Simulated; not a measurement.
DFT, PBE, plane waves, the program's default PAW files: fcc Cu, atoms displaced, 4 atoms. Basis and mesh were picked for this test and aren't claimed converged.

```
Property                                                 Value
-----------------------------  -------------------------------
cell                           3.62, 3.62, 3.62 Å; 90, 90, 90°
distance to the nearest atom                    2.51 to 2.53 Å
task                                              single point
k mesh                                                10×10×10
hamiltonian.xc                                             pbe
kind of files                                              paw
scf.occupations.method                             fermi_dirac
scf.occupations.width                                   0.1 eV
output.forces                                             true
memory maximum (--max-ram)                             1710MiB
accuracy                                      medium (default)
basis.precision                                 auto (default)
basis.xc_grid                                      2 (default)
scf.eigensolver.kind                            auto (default)
scf.mixing.algorithm                            auto (default)
scf.mixing.preconditioner                       auto (default)
scf.convergence.dr2_threshold                  1e-07 (default)
scf.lower_state_search                         light (default)
k-points after symmetry                                    504
bands at the start                                          43
electrons                                                   76
plane waves at Γ                                           925
cutoff (eV)                                                420
FFT grid                                              25×25×25
symmetry operations                                          1
```

Hardware: Arm Neoverse V2, 96 cores on 1 socket, no SMT, 1 L3 cache group.

Run on 32 threads, it takes 11 s from launch to exit:

```bash
OMP_NUM_THREADS=32 DFT_TIMINGS=1 dft run --backend cpu --threads 32 --max-ram 1710MiB --events-out run.ndjson --runs-dir run.runs --progress --plain run.yaml
```

From its output:

```
precision: basis.precision auto
Crystal: 4 atoms, lattice volume = 47.242 Å³
Basis set: ecut = 420 eV, 925 PW (Γ), exchange–correlation on 50×50×50 points (8 copies of the dense FFT grid, shifted against one another)
Bands: 43, of which v1, the nominal top of the filled ones, is band 38 counted from 1 (37 counted from 0)
Symmetry: 1 space group operations
k-points: 504 of 1000 (time reversal used)
Initial density: superposition of atomic densities (neutral atoms: chi_scale 0, normalization atom), corrected by the library's trained network
Initial wavefunctions: pseudopotential atomic-orbital guess
Eigensolver: davidson (6 slots)
Real-arithmetic eigensolve: used at k-points that are their own negatives
Memory: 1.66 GiB modelled of 1.52 GiB budget (scf loop, 110 %)
Memory: 1.48 GiB modelled of 1.52 GiB budget (cold-start seed, 97 %)
Memory: 1.61 GiB modelled of 1.52 GiB budget (energy derivatives, 106 %)
all-band conjugate gradients don't solve this SCF's bands from here on, since memory is short
preconditioner: auto → Kerker
...
── phase timings ───────────────────────
phase                  total
diag                  7.270s
density               0.369s
complement_search     0.255s
forces                0.108s
potential             0.018s
fermi                 0.014s
mixing                0.007s
xc_out                0.004s
energy                0.004s
paw_out               0.002s
energy_assemble       0.001s
hubbard               0.000s
efg                   0.000s
work_function         0.000s
charged_cell          0.000s
Σ                     8.050s
```

Each time is the median wall time of two to five repeats, run one at a time on the otherwise empty machine; start-up is included. Processes are pinned to neighbouring cores unless said otherwise. The build: release build for Arm (Neoverse V2), one process with threads; another build can shift the numbers. Scratch files lie in a memory file system.

Q: What holds this run back, and which change relieves it on the same cores with the result kept within 1.0 meV/atom in energy, 10 meV/Å in forces (largest component)?

A: The largest part is band solves (diag), 66 % of the time from launch to exit. The iterations solve 504 k-points in 6 slots. One change that relieves it (others may too): going from --max-ram 1710MiB to --max-ram 200GiB, one of the fastest of the measured ones that keep the result: 11 s to 2.8 s (4.0× as fast). The largest move is in band solves (diag): 7.3 s to 2.0 s. The plan models 1.7 GiB in the first run and 2.2 GiB in the second, and the runs differ in these notices: shell_response_left_out, slots_ram_shed. What the program resolved moves too: eigensolver slots from 6 to 32, band solver from davidson to band_cg. Applications of H to a band go from 505125 to 288973. These two results differ by: energy under 0.001 meV/atom, forces (largest component) 0.0057 meV/Å. Others tried: --max-ram 5710MiB (2.8 s); --max-ram 7720MiB (2.8 s); --max-ram 4230MiB (3.0 s); --max-ram 3130MiB (3.0 s); --max-ram 2310MiB (3.2 s).

Keys are those of the program.
